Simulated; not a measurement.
The reference is TiC in the rock salt structure (space group Fm-3m, No. 225; a = 4.333 Å; relaxed with 0.1 eV smearing). Axes: x, y, z lie along the cube axes.

Method: PBE, scalar-relativistic without spin-orbit coupling, earlier PAW set.

Modification: the cell is compressed by 2.15 % along z with no lateral relaxation; the atoms relax in the strained cell.

Problem. Predict the stress tensor and what it implies for the stiffness.

Solution. Stress of the strained cell less that of the base (GPa, compression positive):
```
    2.7     0.0     0.0
    0.0     2.7     0.0
    0.0     0.0    12.4
```

Then −Δσ_ii/ε with ε = -0.0215 gives secant stiffness values (nonlinear terms included at this strain): C33 ≈ 575 GPa, C13 ≈ 126 GPa and C23 ≈ 126 GPa.

As a check, the harmonic strain energy −½ V₀ Δσ:ε is 8.4 meV/atom; the computed energy rise is 8.1 meV/atom.

No phonon test of stability was made. All final runs are without spin polarisation.
